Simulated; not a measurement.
zinc blende MgSe, (110) cell, strained to InP (MgSe held in this type, which need not be the stable form; held in plane at the lattice of InP): strain -0.58 and -0.66 % in plane, +0.57 % along the normal after relaxing.

```xyz
4
Lattice="4.2148 0.0000 0.0000 0.0000 5.9557 0.0000 0.0000 0.0000 4.2633" Properties=species:S:1:pos:R:3 pbc="T T T"
Mg     0.0000    -0.0064     0.0000
Se     2.1074     1.4954     0.0000
Mg     2.1074     2.9715     2.1316
Se     0.0000     4.4732     2.1316
```

Levels used, each named beside its values: PBE (plane waves to 420 eV, PAW); HSE06 (plane waves to 420 eV, PAW); HSE06 with spin-orbit coupling (plane waves to 420 eV, PAW). Geometries and values that name no level are of the first. Values not marked SOC have no spin–orbit coupling; PBE gaps are too small against experiment. Its k-point mesh 5×4×5, Fermi–Dirac width 0.01 eV. HSE06 ran on meshes of its own (5×4×5, 4×3×4); its edges and gaps are taken over the mesh and over extra points off it, mostly where PBE has its edges.

All levels ran on one geometry.

```
level       mesh  gap (eV)  valence edge over the mean potential (eV)  conduction edge (eV)
---------  -----  --------  -----------------------------------------  --------------------
HSE06      5×4×5      3.51                                      -0.34                  3.17
HSE06+SOC  4×3×4      3.38                                      -0.21                  3.17
```
